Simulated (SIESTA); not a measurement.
SIESTA run on LiLaO3 (Pm-3m, 5 atoms in the cell): self-consistent single point.

Method of the run: GGA PBEsol with spin-orbit coupling, numerical atomic orbitals DZP, PseudoDojo PBEsol fully relativistic norm-conserving potentials (rewritten from UPF to PSML) in SIESTA 5.4.2.

```yaml
crystal:
  lattice:
    - [3.82263, 0.00000, 0.00000]
    - [0.00000, 3.82263, 0.00000]
    - [0.00000, 0.00000, 3.82263]
  atoms:
    - { symbol: Li, position: [0.50000, 0.50000, 0.50000] }
    - { symbol: La, position: [0.00000, 0.00000, 0.00000] }
    - { symbol: O, position: [0.50000, 0.50000, 0.00000] }
    - { symbol: O, position: [0.00000, 0.50000, 0.50000] }
    - { symbol: O, position: [0.50000, 0.00000, 0.50000] }
```

Reference input (self-consistent single point, DFT, GGA PBEsol, numerical atomic orbitals DZP, PseudoDojo PBEsol standard norm-conserving potentials (rewritten from UPF to PSML)): XC.functional = GGA; XC.authors = PBEsol; potentials = PseudoDojo PBEsol standard; PAO.BasisSize = DZP; PAO.EnergyShift = 0.01 Ry; MeshCutoff = 400 Ry; kgrid.MonkhorstPack = 6 6 6; OccupationFunction = FD; ElectronicTemperature = 100 meV; PAO.Polarization.NonPerturbative = true; MaxSCFIterations = 150; SCF.Mixer.Method = Pulay. This run's input differs from it in these lines:

```diff
@@ -1,2 +1,2 @@
-# files in the folder: Li.psml La.psml O.psml (PseudoDojo PBEsol standard)
+# files in the folder: Li.psml La.psml O.psml (PseudoDojo PBEsol fully relativistic)
 SystemName  LiLaO3
@@ -39,2 +39,10 @@
 ElectronicTemperature        100.0 meV
+Spin                         spin-orbit
+%block DM.InitSpin
+  1 0.00 0.00 0.00
+  2 0.00 0.00 0.00
+  3 0.00 0.00 0.00
+  4 0.00 0.00 0.00
+  5 0.00 0.00 0.00
+%endblock DM.InitSpin
```

Output, abridged:

```
        iscf     Eharris(eV)        E_KS(eV)     FreeEng(eV)     dDmax    Ef(eV) dHmax(eV)
   scf:    1    -2484.849436    -2495.230924    -2495.438501  0.840608-10.018849  5.621255
     spin moment: {S} , |S| = {   -0.00000    0.00000    0.00000 }     0.00000
   scf:    2    -2498.180719    -2496.939978    -2497.145394  0.053653 -9.210407  2.813700
     spin moment: {S} , |S| = {   -0.00000    0.00000    0.00000 }     0.00000
   scf:    3    -2497.435271    -2497.261321    -2497.457033  0.040193 -8.822998  0.759399
     spin moment: {S} , |S| = {   -0.00000   -0.00000    0.00000 }     0.00000
   [... lines left out ...]
     spin moment: {S} , |S| = {   -0.00000   -0.00000    0.00000 }     0.00000
   scf:    9    -2497.290166    -2497.290192    -2497.488222  0.000056 -8.892394  0.004085
     spin moment: {S} , |S| = {   -0.00000   -0.00000    0.00000 }     0.00000
   scf:   10    -2497.290217    -2497.290194    -2497.488223  0.000056 -8.891379  0.000156
     spin moment: {S} , |S| = {    0.00000   -0.00000    0.00000 }     0.00000
   scf:   11    -2497.290193    -2497.290194    -2497.488223  0.000003 -8.891353  0.000061
     spin moment: {S} , |S| = {   -0.00000   -0.00000    0.00000 }     0.00000
SCF Convergence by DM+H criterion
max |DM_out - DM_in|         :     0.0000034147
max |H_out - H_in|      (eV) :     0.0000606686
SCF cycle converged after 11 iterations

Using DM_out to compute the final energy and forces

siesta: E_KS(eV) =            -2497.2902

siesta: E_KS - E_eggbox =     -2497.2902

siesta: Atomic forces (eV/Ang):
     1   -0.000000   -0.000000   -0.000000
     2    0.000000    0.000000   -0.000000
     3    0.000000   -0.000000    0.000000
     4   -0.000000   -0.000000    0.000000
     5    0.000000    0.000000    0.000000
   Tot    0.000000    0.000000    0.000000
   Max    0.000000
   Res    0.000000    sqrt( Sum f_i^2 / 3N )
   Max    0.000000    constrained

Stress tensor Voigt[x,y,z,yz,xz,xy] (kbar):       76.15       76.15       76.15        0.00       -0.00       -0.00
   [... lines left out ...]
siesta: FreeEng =     -2497.488223
   [... lines left out ...]
siesta:     0.047532   -0.000000    0.000000
siesta:    -0.000000    0.047532    0.000000
siesta:    -0.000000    0.000000    0.047532

siesta: Cell volume =         55.858181 Ang**3

siesta: Pressure (static):
siesta:                Solid            Molecule  Units
siesta:          -0.00051769         -0.00051769  Ry/Bohr**3
siesta:          -0.04753187         -0.04753187  eV/Ang**3
siesta:         -76.15445775        -76.15445775  kBar
```

The run converged in 11 iterations, on a non-magnetic state. With Li⁺ and La³⁺ the oxygen is short of electrons for closed-shell O²⁻, and such holes can carry moments. No magnetic start was tried here, and the reference run has no spin polarization, so a lower magnetic state isn't ruled out. Against the reference run the pressure goes from -7.48 to -7.62 GPa.

The starting cell comes from a database of computed structures (which also holds hypothetical and non-ambient phases and stackings), without a prior relaxation at this level. Values carry the incompleteness of an atom-centred basis. With a pressure of about -8 GPa the cell is away from its equilibrium volume at this level.

Cost on one core of a shared machine: roughly 3 min.
